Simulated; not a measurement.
A run: MoSe2 with a change (biaxial strain −3.43 %, plane normal [001], relaxed out of plane); r2SCAN+rVV10 (PAW, scalar-relativistic without spin-orbit coupling), earlier PAW set.

Input:

Input:
```yaml
crystal:
  lattice:
    - [3.1915577953, 0, 0]
    - [1.5957788976, 2.7639701284, 0]
    - [0, 0, 13.3159271038]
  atoms:
    - { symbol: Mo, position: [0.3333333333, 0.3333333333, 0.25] }
    - { symbol: Mo, position: [0.6666666667, 0.6666666667, 0.75] }
    - { symbol: Se, position: [0.3333333333, 0.3333333333, 0.6234315371] }
    - { symbol: Se, position: [0.6666666667, 0.6666666667, 0.1234315371] }
    - { symbol: Se, position: [0.6666666667, 0.6666666667, 0.3765684629] }
    - { symbol: Se, position: [0.3333333333, 0.3333333333, 0.8765684629] }
basis: { ecutwfc: 500, ecutrho_ratio: 4, xc_grid: 4, fft_grid_basis: typed }
kpoints: { mp_grid: { grid: [11, 11, 3] } }
hamiltonian:
  xc: r2scan
  dispersion: rvv10
  pseudopotentials: { paw: { folder: ./paw }, kind: paw }
scf: { occupations: { method: fermi_dirac, width: 0.05 } }
relax: { f_tol: 0.005, max_steps: 50, cell: { stress_tol: 0.01, fix: [a, b, gamma] } }
output: { forces: true, stress: true }
checkpoint: { write: state.ck, write_every: 1000 }
```

Output (explanatory and most iteration lines left out):

```
Relaxation: its limit of steps is 50 (relax.max_steps)
Pseudopotential: Mo, paw, valence charge 14
Pseudopotential: Se, paw, valence charge 16
Crystal: 6 atoms, lattice volume = 117.465 Å³
Basis set: ecut = 500 eV, 2971 PW (Γ), exchange–correlation on 96×96×400 points (64 copies of the dense FFT grid, shifted against one another)
Bands: 56, of which v1, the nominal top of the filled ones, is band 46 counted from 1 (45 counted from 0)
Symmetry: 24 space group operations
Space group: P63/mmc (ITA 194), of the structure as read, at distance tolerance 4.9e-5 Å
k-points: 32 of 363
Functional: x = r2scan, c = r2scan + rvv10(b = 11.95, C = 0.0093); τ floored in thin density (d = 2e-4 eV/Å³)
SCF iter   1: F=—  HF=-31845.078267 eV  |F-HF|=—  |Δ(HF+E_count)|=         —  Δρ=4.34e-2  dr2=5.56e0  dr2_τ=6.10e-2  ethr=3.10e-3  ⟨swp⟩=6.8  Hψ=6634  notcnv=0
SCF iter   2: F=—  HF=-31844.209977 eV  |F-HF|=—  |Δ(HF+E_count)|=   8.68e-1  Δρ=2.73e-2  dr2=1.44e0  dr2_τ=2.30e-2  ethr=3.10e-3  ⟨swp⟩=2.2  Hψ=2656  notcnv=0  defer=64
SCF 1 converged in 9 iterations: F = -31843.987716 eV  dr2 = 8.03e-8
relax step   1: F+E_penalty+E_count = -31843.98771564 eV  Δ(F+E_penalty+E_count) = +0.000e0 eV  max|allowed force component| = 2.268e-1 eV/Å  Δτ_max = 0.0000 Å  P = +6.932 GPa  Ω = 117.465 Å³  fix = [a, b, gamma]  reactions: a +9.441, b +9.441 GPa  (9 SCF iters, dr2 threshold 1.00e-7 eV, accepted)
[... steps on the carried basis left out ...]
relax step   4: F+E_penalty+E_count = -31843.99328174 eV  Δ(F+E_penalty+E_count) = -1.266e-5 eV  max|allowed force component| = 3.996e-5 eV/Å  Δτ_max = 0.0005 Å  P = +5.830 GPa  Ω = 117.411 Å³  energy of the carried Pulay correction = +6.660e-6 eV  fix = [a, b, gamma]  reactions: a +8.742, b +8.742 GPa  (5 SCF iters, dr2 threshold 9.48e-9 eV, accepted)
Crystal: 6 atoms, lattice volume = 117.411 Å³
SCF iter   1: F=—  HF=-31843.993285 eV  |F-HF|=—  |Δ(HF+E_count)|=         —  Δρ=4.79e-6  dr2=6.88e-9  dr2_τ=6.18e-10  ethr=2.59e-8  ⟨swp⟩=4.1  Hψ=12136  notcnv=0
SCF iter   2: F=—  HF=-31843.993277 eV  |F-HF|=—  |Δ(HF+E_count)|=   8.19e-6  Δρ=2.56e-6  dr2=3.51e-9  dr2_τ=1.65e-9  ethr=7.48e-12  ⟨swp⟩=3.0  Hψ=3610  notcnv=0
SCF 5 converged in 6 iterations: F = -31843.993277 eV  dr2 = 8.30e-13
SCF converged after 6 iterations
Free energy (F): -31843.993277 eV
Internal energy: -31843.993276 eV  (E = F + TS)
E sigma→0 (E₀):  -31843.993276 eV
Entropy (-TS):   -0.000001 eV (-0.000 meV/atom)
Fermi energy:    12.676615 eV
--- Forces (eV/Å), atoms counted from 1 ---
  atom   1  Mo    -0.00000000     0.00000000     0.00000000
  atom   2  Mo     0.00000000    -0.00000000    -0.00000000
  atom   3  Se    -0.00000000     0.00000000     0.00001655
  atom   4  Se     0.00000000    -0.00000000     0.00001655
  atom   5  Se     0.00000000    -0.00000000    -0.00001655
  atom   6  Se    -0.00000000     0.00000000    -0.00001655
--- Stress (GPa, compression-positive) ---
        8.741868      -0.000000       0.000000
        0.000000       8.741868       0.000000
        0.000000       0.000000       0.005978
  P = ⅓ Tr σ = 5.8299 GPa (58.299 kbar)
--- Relaxed structure (4 steps of the walk, 3 accepted, 1 SCFs on fresh bases) ---
  cell:  # Å, volume = 117.4109 Å³
    - [3.1915577953138246, 2.8867556644481622e-11, -3.0122102700880388e-33]
    - [1.5957788976319123, 2.7639701284024616, -1.614798910663576e-33]
    - [-1.256764719620278e-32, -5.236519665084493e-34, 13.309824798346016]
  atoms:
    - { symbol: Mo, position: [0.33333333333333326, 0.3333333333333333, 0.25000000000000006] }
    - { symbol: Mo, position: [0.6666666666666665, 0.6666666666666666, 0.75] }
    - { symbol: Se, position: [0.33333333333333326, 0.3333333333333333, 0.6224522813360043] }
    - { symbol: Se, position: [0.6666666666666665, 0.6666666666666666, 0.1224522813360041] }
    - { symbol: Se, position: [0.6666666666666665, 0.6666666666666666, 0.37754771866399595] }
    - { symbol: Se, position: [0.33333333333333326, 0.3333333333333333, 0.877547718663996] }
```

Stability against distortions was not tested. The cell was made from MoSe₂ in the 2H-MoS2 type structure (space group P6_3/mmc, No. 194; layered, stacked along the Cartesian z axis) by this change: biaxial strain −3.43 %, plane normal [001], relaxed out of plane.
